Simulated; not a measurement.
Here is the system:

```
CELL_PARAMETERS angstrom
      4.07522     0.00000     0.00000
      0.00000     4.07522     0.00000
      0.00000     0.00000     5.74216
ATOMIC_POSITIONS crystal
  La 0.50000 0.00000 0.71547
  La 0.00000 0.50000 0.28453
  O  0.00000 0.00000 0.50000
  O  0.50000 0.50000 0.50000
  F  0.50000 0.50000 0.00000
  F  0.00000 0.00000 0.00000
```

No spin polarisation.

Calculations: PBEsol (PAW; 420 eV plane waves; scalar-relativistic without spin-orbit coupling). Settings: 8×8×6 k-points, 0.05 eV Fermi–Dirac smearing.

**Question.** What smallest direct gap does the calculation give?

**Answer.** 4.70 eV.

**Question.** What is the computed band gap?

**Answer.** 4.61 eV.

**Question.** Estimate the mean in-plane stress (compression positive).

**Answer.** -2.0 GPa.

The cells carry an imposed strain or load. Stability against distortions was not tested. The cell was made from LaOF (space group P4/nmm, No. 129; a cell from a computed database, its experimental status unchecked) by this change: biaxial strain +0.87 %, plane normal [001], relaxed out of plane.
